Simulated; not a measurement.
Ti on the B site in zinc-blende BP: one set of geometries, relaxed with PBE, evaluated (PAW, plane waves to 420 eV, 500 eV under r2SCAN) with PBE, r2SCAN.

Set-up: 64-site cell; 2×2×2 shifted k-points; start: the B site; charged states image-corrected; no Hubbard U; not converged in cell size; flagged in the runs: a doubtful potential alignment.

```tsv
quantity	PBE	r2SCAN
host gap (eV)	1.25	…
ε(+1/0) above the VBM (eV)	0.51	…
neutral formation energy against alpha boron, hcp Ti (eV)	4.03	…
largest moment on one atom at charge 0 (μB)	0.49	…
```

Problem. Given the lower rungs, what does r2SCAN give?

Solution. 
- host gap (eV), r2SCAN: 1.42
- ε(+1/0) above the VBM (eV), r2SCAN: 0.56
- neutral formation energy against alpha boron, hcp Ti (eV), r2SCAN: 3.90
- largest moment on one atom at charge 0 (μB), r2SCAN: 0.55

The program is a quantum-chemistry and plane-wave code.
